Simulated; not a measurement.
The reference is TiO2 in the rutile structure (space group P4_2/mnm, No. 136; a = 4.643 Å, c = 2.964 Å). Axes: x, y, z lie along a, b, c of the conventional cell.

Computed with PBE (plane waves to 420 eV, PAW, no spin-orbit coupling).

Strains are applied to the cell and any free atomic positions relax; under biaxial strain the out-of-plane vector relaxes too.

One change was made to it. Results:

```tsv
quantity	base	after
pressure (mean of the normal stresses, compression positive)	0.0 kbar	-47.6 kbar
band gap	1.86 eV	1.94 eV
```

Question: What was done to the base?
(A) biaxial strain +1.80 %, plane normal [001], relaxed out of plane
(B) biaxial strain +2.40 %, plane normal [001], relaxed out of plane
(C) biaxial strain +3.00 %, plane normal [001], relaxed out of plane
(D) biaxial strain +1.20 %, plane normal [001], relaxed out of plane
(E) biaxial strain +0.60 %, plane normal [001], relaxed out of plane

Answer: B, biaxial strain +2.40 %, plane normal [001], relaxed out of plane. For comparison, the pressure in the other runs: biaxial strain +1.80 %, plane normal [001], relaxed out of plane gives -36.8 kbar; biaxial strain +3.00 %, plane normal [001], relaxed out of plane gives -57.6 kbar; biaxial strain +0.60 %, plane normal [001], relaxed out of plane gives -13.0 kbar; biaxial strain +1.20 %, plane normal [001], relaxed out of plane gives -25.3 kbar.

Stability against distortions was not tested. The final runs are not spin-polarised.

The program is a code for electronic structure.
